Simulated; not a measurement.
Starting geometry of a relaxation of a model of amorphous Ti20O37N2, as a machine-learned potential (CHGNet) left it. It is a model cell: composition and starting density were chosen by hand, and all elements were melted together. Its two N atoms are bonded to each other, unlike the separate nitride ions of an ordinary oxynitride, and the coordination of N counts this bond too.

```
Ti20N2O37
1.0
    8.99405     0.00000     0.00000
    0.00000     8.99405     0.00000
    0.00000     0.00000     8.99405
Ti O N
20 37 2
Cartesian
  4.91404   8.46592   8.79697
  3.35469   7.16925   6.56186
  4.20694   0.77865   5.40567
  0.95573   2.14297   0.53069
  0.84972   5.63675   3.16635
  0.44407   4.80011   7.03052
  5.03544   3.96206   5.59061
  5.52155   5.66281   8.17568
  1.13949   0.33774   4.02238
  0.22312   7.95515   7.65733
  1.90274   8.51373   1.36039
  8.39225   3.37666   4.60413
  4.26759   4.31677   2.30395
  7.06703   2.10625   7.57718
  7.70106   4.02672   1.34550
  6.59878   7.12261   2.62206
  4.14571   2.76392   8.36469
  2.27540   5.43289   0.13721
  5.25167   1.40810   2.00546
  7.52772   0.13189   5.41651
  4.02399   7.94403   5.04866
  8.06314   2.42336   0.28431
  6.87994   7.81695   4.30472
  2.32153   2.60486   8.42403
  4.12640   4.53900   0.14615
  6.73385   3.94466   4.74675
  1.44848   7.63936   3.05152
  6.15697   1.31419   6.00188
  2.48634   1.19170   4.75594
  0.63148   4.39321   0.04243
  2.20987   5.38162   7.16764
  1.26591   7.03064   0.27358
  4.73985   5.62961   6.33351
  8.22178   6.16172   2.45289
  5.50698   1.42499   8.77205
  5.02077   1.13930   3.72585
  8.55698   3.11129   6.60350
  7.89293   0.29813   7.35412
  5.96567   3.69585   7.52513
  8.48376   1.40531   4.36429
  3.82323   2.53310   1.54261
  3.86546   8.97646   7.28032
  3.65995   8.89319   1.31996
  1.03037   0.40548   8.82726
  3.81799   6.82224   8.56925
  0.57294   4.92569   4.92934
  6.85208   5.32620   0.42194
  6.18149   8.60222   1.54456
  4.03661   3.97343   4.05374
  6.12662   7.41420   7.96093
  2.42799   5.14134   2.10833
  6.18551   3.18814   2.04671
  3.98999   2.61918   6.43306
  5.25632   5.92571   2.54025
  8.45639   6.26294   7.23274
  8.98961   3.76992   2.76569
  1.21832   1.15467   2.16766
  1.50570   7.83838   6.23655
  0.44413   8.37517   5.61105
```

Method: PBE, scalar-relativistic without spin-orbit coupling (plane waves to 420 eV, PAW). Sampling: the zone centre alone; Fermi-Dirac width 0.02 eV; no spin polarisation. The cell may change its volume and shape.

Bonds are counted up to Ti-Ti 3.12 Å, Ti-O 2.54 Å, Ti-N 2.54 Å, O-O 1.58 Å, O-N 1.64 Å, N-N 1.70 Å. Two cations that share two anions don't count as bonded, nor two that share one unless they lie closer than Ti-Ti 3.04 Å.

### Question
What does the relaxation do?

### Answer
The energy falls by 21 meV/atom in 29 steps, and the largest force component goes from 1.28 to 0.015 eV/Å. The run converged. The volume changes by +3.0 %, to 749.1 Å³ (the energy change holds a step of up to some meV/atom where a fresh plane-wave basis is taken at the new cell). Stress components of up to 0.0 GPa stay. Mean coordination at one set of cut-offs (metal atoms count anions alone where O, N, F or Cl are present): Ti 5.50 to 5.25, O 2.84 to 2.70, N 3.50 to 3.50.

### Question
Which 12 atoms move most, and how (Å, apart from the cell's own change and a common shift)?

### Answer

```
atom     dx     dy     dz
----  -----  -----  -----
O52    0.41  -0.78   0.29
O24    0.25  -0.56   0.12
O30    0.42  -0.31  -0.31
O41    0.20   0.30   0.47
Ti13  -0.38   0.26   0.34
O47   -0.23  -0.45   0.21
O49   -0.24   0.34   0.31
Ti15  -0.16  -0.47   0.04
O50    0.15  -0.14   0.43
O42    0.34  -0.12  -0.11
O44   -0.33  -0.08   0.14
O34   -0.08   0.35   0.03
```
